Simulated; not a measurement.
Base system: SiC in the wurtzite structure (space group P6_3mc, No. 186).

```cif
data_C2Si2
_chemical_formula_sum 'Si2 C2'
_space_group_name_H-M_alt 'P63mc'
_space_group_IT_number 186
_space_group_name_Hall 'P 6c -2c'
_cell_length_a 3.07590
_cell_length_b 3.07590
_cell_length_c 5.04769
_cell_angle_alpha 90.000
_cell_angle_beta 90.000
_cell_angle_gamma 120.000
loop_
_atom_site_label
_atom_site_type_symbol
_atom_site_symmetry_multiplicity
_atom_site_Wyckoff_symbol
_atom_site_fract_x
_atom_site_fract_y
_atom_site_fract_z
_atom_site_occupancy
Si1 Si 2 b 0.66667 0.33333 0.00051 1
C1 C 2 b 0.33333 0.66667 0.12469 1
```

The other end (x = 1) is PtC in the wurtzite structure (space group P6_3mc, No. 186; a hypothetical phase, not in the database extracts checked): 12.72 Å³/atom, gap zero; this end may not be an ambient phase.

The values are results of DFT with PBEsol, PAW potentials and a 420 eV plane-wave cutoff, scalar-relativistic without spin-orbit coupling, not measurements.

Pt replaces a fraction x of Si; each row is one arrangement (x, atoms in the cell, starting space group or random), fully relaxed.

One change was made to it. Results:

The band gap changes from 2.12 eV to zero; the shortest interatomic distance falls by 0.040 Å (1.883 Å → 1.843 Å); the mixing energy comes out as +0.14 eV/atom (to 0.01 eV only: unlike meshes or grids) (against an end that may be hypothetical).

Question: Name the change that was made.
A. x(Pt) = 0.5, 8 atoms, Pmn2_1
B. x(Pt) = 0.5, 8 atoms, P3m1
C. x(Pt) = 0.25, 8 atoms, P3m1

Answer: A, x(Pt) = 0.5, 8 atoms, Pmn2_1. For comparison, the mixing energy in the other runs: x(Pt) = 0.5, 8 atoms, P3m1 gives +0.06 eV/atom; x(Pt) = 0.25, 8 atoms, P3m1 gives +0.07 eV/atom.

Each cell is one ordered arrangement of few atoms, which overstates ordering effects compared with a random alloy. Stability against distortions was not tested. The final runs are not spin-polarised. PtSi3C4 has a high density of states at the Fermi level and may be magnetic at this level.
